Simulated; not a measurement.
Start from Zr in the hcp (Mg type) structure (space group P6_3/mmc, No. 194; a = 3.230 Å, c = 5.179 Å; relaxed with 0.1 eV smearing). Axes: x lies along a and z along c of the hexagonal cell.

The values are results of PBE (plane waves to 420 eV, PAW, spin-orbit coupling left out), not measurements.

For the base:

- Shortest interatomic distance: 319.1 pm
- Pressure: 0.0 GPa

It is then changed as follows: tensor shear ε_xz = +2.00 % (engineering shear γ = 0.0400); the atoms relax in the strained cell.

Predict the new shortest interatomic distance.

The shortest interatomic distance drops by 5.0 pm to 314.1 pm.

Predict the new pressure.

The pressure (mean of the normal stresses, compression positive) stays 0.0 GPa.

Estimate the effect on the energy relative to the base.

The energy goes up by 2.9 meV/atom.

No phonon test of stability was made. All final runs are without spin polarisation.

The program is a quantum-chemistry and plane-wave code.
